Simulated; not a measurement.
Base system: OsSi (space group P2_13, No. 198; a = 4.743 Å). Axes: x, y, z lie along the cube axes.

Computed with PBEsol, PAW, 420 eV (scalar-relativistic without spin-orbit coupling).

Base values:

| Quantity | Result |
|---|---|
| Shortest interatomic distance | 4.490 bohr |

Now apply this change: a pure shear with ε_xy = ε_yx = -0.0046; the atoms relax in the strained cell.

Problem. How does this affect the stress, energy relative to the base and shortest interatomic distance?

Solution. The stress (xx, yy, zz, yz, xz, xy; compression positive) is (0.01, 0.02, 0.00, 0.00, 0.00, 1.47) GPa; the energy rises by 0.6 meV/atom; the shortest interatomic distance decreases by 0.009 bohr (4.490 bohr → 4.481 bohr).

Stability against distortions was not tested.
